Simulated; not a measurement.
BP (Imm2): band-edge transport data

```xyz
2
Lattice="-0.0253 2.2745 2.3085 2.2745 -0.0253 2.3085 2.2492 2.2492 0.0000" Properties=species:S:1:pos:R:3 pbc="T T T"
B      0.0000     0.0000    -0.0040
P      1.1246     1.1246     1.1582
```

Calculation: r2SCAN with spin-orbit coupling, rigid bands (plane waves, PAW). Condition of this run: biaxial stress in (110) of -8 GPa (compression positive) (the target of the relaxation). Geometry: cell and atoms relaxed with PBEsol, then loaded as said.

```yaml
band_gap: 1.23 eV
electron conductivity mass (300 K, dilute): 0.39 (x), 0.39 (y), 0.23 (z) mₑ
hole conductivity mass (300 K, dilute): 0.30 (x), 0.30 (y), 0.29 (z) mₑ
effective density of states N_c (300 K): 2.6e19 cm⁻³
effective density of states N_v (300 K): 7.7e18 cm⁻³
density_of_states_mass_electrons: 1.03 mₑ
density_of_states_mass_holes: 0.45 mₑ
Seebeck coefficient, n-type 1e19 cm⁻³, 300 K: -301 μV/K
best n-type power factor at 300 K for τ = 10 fs (best axis; densities from 1e16 to 1e21 cm⁻³ tried, whether or not they can be reached): 18.6 μW/(cm·K²) at 1e20 cm⁻³
Seebeck coefficient, p-type 1e19 cm⁻³, 300 K: 205 μV/K
best p-type power factor at 300 K for τ = 10 fs (best axis; densities from 1e16 to 1e21 cm⁻³ tried, whether or not they can be reached): 11.7 μW/(cm·K²) at 3e20 cm⁻³
```

Rigid bands; masses and Seebeck coefficients take one relaxation time τ for all states and one kind of carrier; polarons and phonon drag are left out. x, y and z are the cubic axes, and the best axis is the best of these three. They aren't the principal axes in the xy plane: for holes the xy element of the conductivity is nearly as large as xx, so holes are far lighter along [110] than along [1-10], which the near-equal masses above don't show. Geometry: cell and atoms relaxed with PBEsol.
